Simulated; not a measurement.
Starting structure for the (111)A surface of 3C silicon carbide, Si-terminated, 2x2 Si vacancy (bottom of the slab: 4 H on 4 bottom sites).

```
CELL_PARAMETERS angstrom
      6.19426     0.00000     0.00000
     -3.09713     5.36438     0.00000
      0.00000     0.00000    25.50000
ATOMIC_POSITIONS crystal
  C  0.00000 0.00000 0.36101
  C  0.50000 0.00000 0.36101
  C  0.00000 0.50000 0.36101
  C  0.50000 0.50000 0.36101
  Si 0.33333 0.16667 0.38580
  Si 0.83333 0.16667 0.38580
  Si 0.33333 0.66667 0.38580
  Si 0.83333 0.66667 0.38580
  C  0.33333 0.16667 0.46018
  C  0.83333 0.16667 0.46018
  C  0.33333 0.66667 0.46018
  C  0.83333 0.66667 0.46018
  Si 0.16667 0.33333 0.48497
  Si 0.66667 0.33333 0.48497
  Si 0.16667 0.83333 0.48497
  Si 0.66667 0.83333 0.48497
  C  0.16667 0.33333 0.55935
  C  0.66667 0.33333 0.55935
  C  0.16667 0.83333 0.55935
  C  0.66667 0.83333 0.55935
  Si 0.00000 0.00000 0.58414
  Si 0.50000 0.00000 0.58414
  Si 0.00000 0.50000 0.58414
  Si 0.50000 0.50000 0.58414
  C  0.00000 0.00000 0.65851
  C  0.50000 0.00000 0.65851
  C  0.00000 0.50000 0.65851
  C  0.50000 0.50000 0.65851
  Si 0.83333 0.16667 0.68331
  Si 0.33333 0.66667 0.68331
  Si 0.83333 0.66667 0.68331
  H  0.00000 0.00000 0.31669
  H  0.50000 0.00000 0.31669
  H  0.00000 0.50000 0.31669
  H  0.50000 0.50000 0.31669
```

Method: PBE (plane waves to 420 eV, PAW).

Model: 35-atom slab, 9.3 Å thick at the start with caps and adatoms (thin: gaps and levels are the slab's own), 5x5x1 mesh, Fermi-Dirac 0.025 eV, dipole correction, 8 atoms held, the rest relaxed; symmetry of the start imposed; no spin, no spin-orbit, no U. Held atoms (counted from 1): 1, 2, 3, 4, 5, 6, 7, 8.

Problem. Which atoms move most when this structure relaxes, how far, and what energy is gained?

Solution. the energy falls by 1.51 eV. It is one candidate, not shown to be the stable structure of the face. Moves over a fifth of the largest (Å, atoms counted from 1):

```csv
atom,Δx,Δy,Δz
Si29,0.00,-0.05,-0.35
Si30,0.05,0.03,-0.35
Si31,-0.05,0.03,-0.35
```

Path of the relaxation:

```json
[
 {"step": "1", "E − E_final (eV)": "1.514"},
 {"step": "2", "E − E_final (eV)": "0.695"},
 {"step": "3", "E − E_final (eV)": "0.144"},
 {"step": "4", "E − E_final (eV)": "0.018"},
 {"step": "5", "E − E_final (eV)": "0.003"},
 {"step": "6", "E − E_final (eV)": "0.000"},
 {"step": "7", "E − E_final (eV)": "0.000"}
]
```
